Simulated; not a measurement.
# Competing hops of interstitial H in wurtzite AlN with all lengths changed by +1 %, charge state +1

System: interstitial H in wurtzite AlN with all lengths changed by +1 % (charge state +1). Calculation: PBE, PAW (plane waves to 420 eV).

Cell of 72 host sites held at the strained lattice (strain from the relaxed PBE one, atoms relaxed); a 2×2×2 k-point mesh shifted by half a step along c; Fermi-Dirac width 0.01 eV, spin-restricted; finite-size errors left in. Energies are static. The charge state is imposed; whether it is stable for some Fermi level was not computed. Sites that were not tried may lie lower.

```tsv
Route	Start site over the lowest site run (eV)	Hop (Å)	Forward barrier (eV)	Backward barrier (eV)	Neighbours at the start	Neighbours at the saddle	Saddle order
a direct jump of one H atom	0.25	1.25	0.76	0.76	2 Al at 2.02, Al at 2.08; N at 1.04 Å	Al at 1.74; 2 N at 1.43 Å	not checked, on a symmetry element
```

Paths come from climbing-image nudged elastic band runs.  A band can be held on a symmetry element, so unchecked saddle points there may be too high. A further band (a direct jump of one H atom, 1.91 Å) gave 0.31 eV forward on its own sampling, 0.56 eV above the lowest site run, but the program raised a warning about an end point of the band, so it is not taken as a result. A further band (a concerted move, in which H travels most, 2.30 Å) gave 1.00 eV forward on its own sampling, 1.00 eV above the lowest site run, but a shoulder points to a second hump between its images, so it is not taken as a result.
